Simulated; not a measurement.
zinc blende CdS, (001) cell, strained to CdS +1.0% (CdS held in this type, which need not be the stable form; held in plane at the lattice of CdS strained by +1 %): strain +1.00 and +1.00 % in plane, -1.39 % along the normal after relaxing.

```yaml
crystal:
  lattice:
    - [4.23212, 0.00000, 0.00000]
    - [0.00000, 4.23212, 0.00000]
    - [0.00000, 0.00000, 5.84320]
  atoms:
    - { symbol: Cd, position: [0.00000, 0.00000, 0.00000] }
    - { symbol: S, position: [0.50000, 0.00000, 0.25000] }
    - { symbol: Cd, position: [0.50000, 0.50000, 0.50000] }
    - { symbol: S, position: [0.00000, 0.50000, 0.75000] }
```

Values marked by level come from PBE (plane waves to 420 eV, PAW); r2SCAN (plane waves to 500 eV, PAW); PBE with spin-orbit coupling (plane waves to 420 eV, PAW); HSE06 (plane waves to 420 eV, PAW); HSE06 with spin-orbit coupling (plane waves to 420 eV, PAW). Geometries and values that name no level are of the first. Values not marked SOC have no spin–orbit coupling; PBE gaps are too small against experiment. Its k-point mesh 7×7×5, Fermi–Dirac width 0.01 eV. HSE06 ran on meshes of its own (5×5×4, 4×4×3); its edges and gaps are taken over the mesh and over extra points off it, mostly where PBE has its edges.

All levels ran on one geometry.

```json
[
 {"level": "PBE", "mesh": "7×7×5", "gap (eV)": "0.98", "valence edge over the mean potential (eV)": "0.90", "conduction edge (eV)": "1.89"},
 {"level": "r2SCAN", "mesh": "7×7×5", "gap (eV)": "1.43", "valence edge over the mean potential (eV)": "0.63", "conduction edge (eV)": "2.06"},
 {"level": "HSE06", "mesh": "5×5×4", "gap (eV)": "?", "valence edge over the mean potential (eV)": "?", "conduction edge (eV)": "?"},
 {"level": "PBE+SOC", "mesh": "7×7×5", "gap (eV)": "0.98", "valence edge over the mean potential (eV)": "0.91", "conduction edge (eV)": "1.88"},
 {"level": "HSE06+SOC", "mesh": "4×4×3", "gap (eV)": "?", "valence edge over the mean potential (eV)": "?", "conduction edge (eV)": "?"}
]
```

Problem. Fill in the missing entries.

Solution. 
- HSE06, gap (eV): 1.98
- HSE06, valence edge over the mean potential (eV): 0.26
- HSE06, conduction edge (eV): 2.24
- HSE06+SOC, gap (eV): 1.97
- HSE06+SOC, valence edge over the mean potential (eV): 0.28
- HSE06+SOC, conduction edge (eV): 2.25
